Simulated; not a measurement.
Take PbTe in the rock salt structure (space group Fm-3m, No. 225) as the base.

```xyz
2
Lattice="0.0000 3.2210 3.2210 3.2210 0.0000 3.2210 3.2210 3.2210 0.0000" Properties=species:S:1:pos:R:3 pbc="T T T"
Te     3.2210     3.2210     3.2210
Pb     0.0000     0.0000     0.0000
```

Cartesian axes are those of the cell as printed.

Calculations: PBEsol, PAW, 420 eV (no spin-orbit coupling).

Modification: every lattice vector is shortened by 0.50 %, atoms relaxed at fixed cell.

Q: Predict the stress tensor and what it implies for the stiffness.

A: Stress of the strained cell less that of the base (GPa, compression positive):
```
   0.70    0.00    0.00
   0.00    0.70    0.00
   0.00    0.00    0.70
```

Then B = −ΔP/(ΔV/V₀) with ΔV/V₀ = -0.0149 gives secant stiffness values (nonlinear terms included at this strain): B ≈ 47 GPa.

No phonon test of stability was made.
